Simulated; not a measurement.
Formation energy of three charge states (+1, 0 and −1) of Ta interstitial in monoclinic HfO2 (start: void with 3O nearest, no. 1; 96-site cell, 2×2×2 shifted sampling) against the Fermi level, O-rich (Δμ(Ta) = -9.90 eV, bounded by Ta2O5 (C2/c); only phases computed here count, gases as isolated molecules at 0 K). Computed with PBE, PAW (plane waves to 420 eV).

Details: 96-site cell; 2×2×2 shifted k-points; host gap 4.04 eV; charged states image-corrected; no spin–orbit coupling; not converged in cell size; only the lowest spin of each charge was run; charges from +2 to +5, which Ta can take by giving up more of its valence electrons, weren't run and may lie lower over much of the gap; flagged in the runs: a host whose relaxation on this sampling wasn't shown to rest, a strain field that reaches the edge of the cell.

| E_F − E_VBM (eV) | q = +1 | q = 0 | q = −1 |
|---|---|---|---|
| 0.00 | 12.70 | 16.56 | 19.82 |
| 0.50 | 13.21 | 16.56 | 19.32 |
| 1.01 | 13.71 | 16.56 | 18.81 |
| 1.51 | 14.22 | 16.56 | 18.31 |
| 2.02 | 14.72 | 16.56 | 17.80 |
| 2.52 | 15.23 | 16.56 | 17.30 |
| 3.03 | 15.73 | 16.56 | 16.79 |
| 3.53 | 16.24 | 16.56 | 16.29 |
| 4.04 | 16.74 | 16.56 | 15.78 |

Crossings of the lowest lines among these three charges: (+1/−1) at 3.56 eV.
